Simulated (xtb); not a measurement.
xtb 6.7.1, GFN2-xTB: Ni(F)(nacnac)(dme) (CC1=CC(C)=[N](C)->[Ni]2([F])([N]1C)<-[O](C)CC[O]->2C), charge 0, multiplicity 3, 40 atoms. The geometry is a generated start, not checked to be a minimum at this level.

| Item | Value |
|---|---|
| method | GFN2-xTB |
| --acc | 1 (default) |
| --etemp (K) | 300 (default) |
| detailed input (--input) | none: ANC optimiser, Lindh (1995) Hessian, microcycle=20, maxdispl=1.0, hlow=0.01 (default) |
| basis functions | 97 |
| valence electrons | 106 |

Charge 0 and multiplicity 3 are set for this test and not shown to be the ground state. GFN-xTB has no spin term: --uhf 2 sets the occupations alone.

The structure is relaxed from this start with --opt LEVEL for the levels crude, sloppy, loose, lax, normal, tight, vtight, extreme, once each. Up to the end of the extreme run atoms move by at most 0.41 Å along an axis.

Q: Choose the cheapest level whose final energy lies within 1 meV of that of extreme.

A: normal: 20 cycles against 44, ending 0.42 meV above.

| level | cycles | energy above the extreme run (meV) | gradient norm (eV/Å) |
|---|---|---|---|
| crude | 1 | 8.3 | 0.15 |
| sloppy | 1 | 8.3 | 0.15 |
| loose | 1 | 8.3 | 0.15 |
| lax | 6 | 3.5 | 0.080 |
| normal | 20 | 0.42 | 0.018 |
| tight | 27 | 0.11 | 0.011 |
| vtight | 44 | under 0.01 | 0.0015 |
| extreme | 44 | — | 0.0015 |
